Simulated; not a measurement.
Related cells compared by their work function (top / bottom face where they differ).

Cell A: a slab of Ru (hcp, P6₃/mmc) cut along (0001), 21 atoms, hexagonal cell of 5.44 Å (25.7 Å²), symmetry P3m1 within 0.02 Å, 10.1 Å thick under 16 Å of vacuum, in-plane vectors held at the crystal's; planes from bottom to top: Ru4 × 5 | F; added, foreign or displaced atoms, above the top plane: F bound to 3 Ru at 2.28 Å; spin state with PBE: run without spin, k-point mesh 10×10×1.
```xyz
21
Lattice="5.4436 0.0000 0.0000 2.7218 4.7143 0.0000 0.0000 0.0000 25.8933" Properties=species:S:1:pos:R:3 pbc="T T T"
Ru    -0.0011    -0.0006     8.0697
Ru     2.7229    -0.0006     8.0697
Ru     1.3609     2.3584     8.0697
Ru     4.0827     2.3571     8.0813
Ru     5.4456     1.5703    10.1362
Ru     2.7198     1.5703    10.1362
Ru     6.8045     3.9286    10.1366
Ru     4.0827     3.9309    10.1362
Ru    -0.0067    -0.0039    12.2950
Ru     2.7285    -0.0039    12.2950
Ru     1.3609     2.3649    12.2950
Ru     4.0827     2.3571    12.2997
Ru     5.4395     1.5738    14.4546
Ru     2.7259     1.5738    14.4546
Ru     6.8045     3.9286    14.5147
Ru     4.0827     3.9239    14.4546
Ru     0.0288     0.0166    16.5283
Ru     2.6930     0.0166    16.5283
Ru     1.3609     2.3239    16.5283
Ru     4.0827     2.3571    16.5033
F      1.3609     0.7857    18.2081
```

Cell B: a slab of Ru (hcp, P6₃/mmc) cut along (0001), 6 atoms, hexagonal cell of 2.72 Å (6.4 Å²), symmetry P3m1 within 0.02 Å, 10.0 Å thick under 16 Å of vacuum, in-plane vectors held at the crystal's; planes from bottom to top: Ru × 5 | F; added, foreign or displaced atoms, above the top plane: F bound to 3 Ru at 2.22 Å; spin state with PBE: run without spin, k-point mesh 20×20×1.
```xyz
6
Lattice="2.7218 0.0000 0.0000 1.3609 2.3571 0.0000 0.0000 0.0000 25.8933" Properties=species:S:1:pos:R:3 pbc="T T T"
Ru     0.0000     0.0000     8.0544
Ru     2.7218     1.5714    10.1074
Ru     0.0000     0.0000    12.2682
Ru     2.7218     1.5714    14.4534
Ru     0.0000     0.0000    16.5091
F      1.3609     0.7857    18.0763
```

Computed with an electronic-structure code (plane waves, PAW), its PAW set soft_1, cutoff 420 eV, 500 eV for r2SCAN. The structures are at rest with PBE, within the held lattices; other levels are single points on them. Neutral cells; Fermi-Dirac smearing of at most 0.10 eV in the solids, energies taken to zero width. The lattices are those relaxed with PBE, so at other levels the solids can be strained, which adds to the spread. Larger cells are relaxed from a start prepared with the learned potential CHGNet till forces fall under 0.03 eV/Å, which some starts already meet. No structure search was made; lower ones may exist. The d electrons get no Hubbard U. Values are for these cell sizes. The runs are scalar-relativistic, without spin-orbit coupling. A dispersion term ran beside these levels; it doesn't touch the electrons. Vacuum level less Fermi level; the slabs are metallic.

Task: Predict the work function (top / bottom face where they differ) (eV) of each cell with r2SCAN.

Result: 
| cell | r2SCAN |
|---|---|
| A | 5.65 / 4.99 |
| B | 7.83 / 4.97 |

With r2SCAN the top face's value of B exceeds that of A by 2.18 eV.

Task: How do the other levels compare?

Result: 
| cell | PBE |
|---|---|
| A | 5.57 / 4.98 |
| B | 7.49 / 4.96 |

With PBE the top face's value of B exceeds that of A by 1.92 eV.

The program is a quantum-chemistry and plane-wave code.
